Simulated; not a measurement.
# A computed series for LaAlO3: response to strain

Base system: LaAlO₃ (space group R-3c, No. 167; a = 5.413 Å, c = 13.193 Å (hexagonal axes)). Axes: x lies along a and z along c of the hexagonal cell.

Strains are applied to the cell and any free atomic positions relax; under biaxial strain the out-of-plane vector relaxes too.

Computed with PBE, PAW, 420 eV (no spin-orbit coupling).

Candidates:
(a) uniaxial strain ε_xx = +2.33 %
(b) biaxial strain +2.65 %, plane normal [001], relaxed out of plane
(c) biaxial strain −4.59 %, plane normal [001], relaxed out of plane
(d) strain tensor (xx, yy, zz, yz, xz, xy) = (−2.56, +0.03, +0.38, −1.06, +0.57, +1.22) %
(e) isotropic strain +1.09 %

Base values:

```
Item        Value
--------  -------
Band gap  4.02 eV
```

Order them by band gap, lowest first.

(c) biaxial strain −4.59 %, plane normal [001], relaxed out of plane (3.45 eV), (a) uniaxial strain ε_xx = +2.33 % (3.83 eV), (d) strain tensor (xx, yy, zz, yz, xz, xy) = (−2.56, +0.03, +0.38, −1.06, +0.57, +1.22) % (3.88 eV), (b) biaxial strain +2.65 %, plane normal [001], relaxed out of plane (4.01 eV), (e) isotropic strain +1.09 % (4.05 eV)

Stability against distortions was not tested.
